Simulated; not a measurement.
Starting structure for the (320) surface of bcc W in its 1x1 cell, outermost plane spacing 0.44 Å in the ideal cut.

```xyz
24
Lattice="3.1843 0.0000 0.0000 0.0000 11.4811 0.0000 0.0000 0.0000 26.5000" Properties=species:S:1:pos:R:3 pbc="T T T"
W      1.5921     2.2079     8.1718
W      0.0000     4.4158     8.6134
W      1.5921     6.6237     9.0550
W      0.0000     8.8316     9.4966
W      1.5921    11.0395     9.9381
W      0.0000     1.7663    10.3797
W      1.5921     3.9742    10.8213
W      0.0000     6.1821    11.2629
W      1.5921     8.3900    11.7045
W      0.0000    10.5980    12.1460
W      1.5921     1.3247    12.5876
W      0.0000     3.5327    13.0292
W      1.5921     5.7406    13.4708
W      0.0000     7.9485    13.9124
W      1.5921    10.1564    14.3540
W      0.0000     0.8832    14.7955
W      1.5921     3.0911    15.2371
W      0.0000     5.2990    15.6787
W      1.5921     7.5069    16.1203
W      0.0000     9.7148    16.5619
W      1.5921     0.4416    17.0034
W      0.0000     2.6495    17.4450
W      1.5921     4.8574    17.8866
W      0.0000     7.0653    18.3282
```

Level of theory: PBE (plane waves to 420 eV, PAW).

Model: 24-atom slab, 10.2 Å thick at the start (thin: gaps and levels are the slab's own), 12x4x1 mesh, Fermi-Dirac 0.1 eV, dipole correction, all atoms relaxed; symmetry of the start imposed; no spin, no spin-orbit, no U.

Question: Which atoms move most when this structure relaxes, how far, and what energy is gained?

Answer: the energy falls by 0.74 eV. Moves over a fifth of the largest (Å, atoms counted from 1):

| atom | Δx | Δy | Δz |
|---|---|---|---|
| W1 | 0.00 | 0.12 | 0.19 |
| W24 | 0.00 | -0.12 | -0.19 |
| W2 | 0.00 | -0.03 | 0.09 |
| W23 | 0.00 | 0.03 | -0.09 |
| W3 | 0.00 | -0.03 | 0.08 |
| W22 | 0.00 | 0.03 | -0.08 |
| W4 | 0.00 | -0.01 | 0.07 |
| W21 | 0.00 | 0.01 | -0.07 |

Path of the relaxation:

| step | E − E_final (eV) | largest force component (eV/Å) |
|---|---|---|
| 1 | 0.741 | 1.961 |
| 2 | 0.142 | 0.952 |
| 3 | 0.078 | 0.315 |
| 4 | 0.005 | 0.128 |
| 6 | 0.000 | 0.029 |
| 7 | 0.000 | 0.004 |
